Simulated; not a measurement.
Step by step: energy of one form of P2O5 over another

This concerns the energy of one form of P2O5 over another. The value is E(A) − E(B), in meV per atom.

A: P2O5 (Pnma), 28 atoms in the cell. Conventional cell: a = 9.2908 Å, b = 4.9345 Å, c = 7.2106 Å, α = 90.00°, β = 90.00°, γ = 90.00°.

B: P2O5 (Fdd2), 14 atoms in the cell.
```xyz
14
Lattice="4.1006 0.0000 2.6424 -4.1006 0.0000 2.6424 0.0000 -8.2280 -2.6424" Properties=species:S:1:pos:R:3 pbc="T T T"
P     -0.6611    -1.2364     3.1869
P      0.6611    -6.9916     0.5446
P     -1.3893    -5.3503    -0.7766
P      1.3893    -2.8776     1.8658
O     -1.3463    -0.9235     1.9383
O      1.3463    -7.3045    -0.7041
O      3.3966    -5.0374     0.6171
O      0.7040    -3.1905     0.6171
O      2.0503    -4.1140     2.6490
O      0.0000     0.0000     3.9702
O      0.5697    -2.2640     3.0787
O     -0.5697    -5.9639     0.4363
O      1.4806    -6.3780     1.7575
O      2.6200    -1.8500     1.7575
```

Setting: static, neutral cells (PAW) whose structures rest at the PBE+D3(BJ) level. The program runs with its default PAW set. Other levels take these structures. The lattices are those relaxed with PBE+D3(BJ), so at other levels the solids can be strained, which adds to the spread. Larger cells are relaxed from a start prepared with the learned potential CHGNet, on a coarser mesh till forces fall under 0.03 eV/Å, which some starts already meet.

Total energies of the cells in eV, at zero smearing width. They compare only within one column; the weights balance every element.

```
cell            atoms  weight     r2SCAN+D4           LDA
--------------  -----  ------  ------------  ------------
A: P2O5 (Pnma)     28      +1  -17454.19100  -16918.65920
B: P2O5 (Fdd2)     14      −2   -8726.92772   -8459.08454
```

r2SCAN+D4: (-17454.19100) − 2 × (-8726.92772) = -0.336 eV; dividing by 28 atoms gives -12 meV/atom.

LDA: (-16918.65920) − 2 × (-8459.08454) = -0.490 eV; dividing by 28 atoms gives -18 meV/atom.

What follows from the r2SCAN+D4 value: Against the thermal energy at 300 K, k_BT = 25.9 meV, the difference of 12.0 meV per atom is 0.46 k_BT. To turn the order at 1000 K, where k_BT = 86.2 meV, the higher one would need 0.14 k_B per atom more entropy.
